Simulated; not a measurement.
# Stacking variants in hypothetical R-3m Y2S3

Start from Y₂S₃ in the Bi2Te3 type structure (space group R-3m, No. 166; a = 3.920 Å, c = 26.288 Å (hexagonal axes); a hypothetical phase, not in the database extracts checked; layered, stacked along the Cartesian z axis).

Each stacking is fully relaxed; a/√3 is a third of the long diagonal of a hexagonal layer's cell, and shifts in brackets are in units of the in-plane vectors.

Computed with DFT with PBEsol-D3(BJ), PAW potentials and a 420 eV plane-wave cutoff, no spin-orbit coupling.

Notes on the quantities. gap character: in this cell's own zone, which can be folded.

```csv
change,gap character,band gap,shortest interatomic distance
base,"indirect, Γ → L",1.85 eV,2.585 Å
"two layers a cell, second shifted by a/√3 one way, start P-3m1","indirect, k = (0, 0.100, 0) in the run's primitive reciprocal basis → L",1.83 eV,2.585 Å
"two layers a cell, second turned by 180° and shifted by a/√3 one way, start P6_3mc","indirect, Γ → M",1.82 eV,2.577 Å
"one layer a cell, next layer not shifted, start P-3m1","indirect, Γ → M",1.43 eV,2.584 Å
"one layer a cell, next layer shifted by a/√3 one way, start R-3m","indirect, Γ–S₀ (21 % along) → F",1.77 eV,2.585 Å
"two layers a cell, second turned by 180° and not shifted, start P6_3/mmc","indirect, K–Γ (78 % along) → M",1.69 eV,2.585 Å
```

Stability against distortions was not tested. Labels are those of the standard path for the cell's own space group.
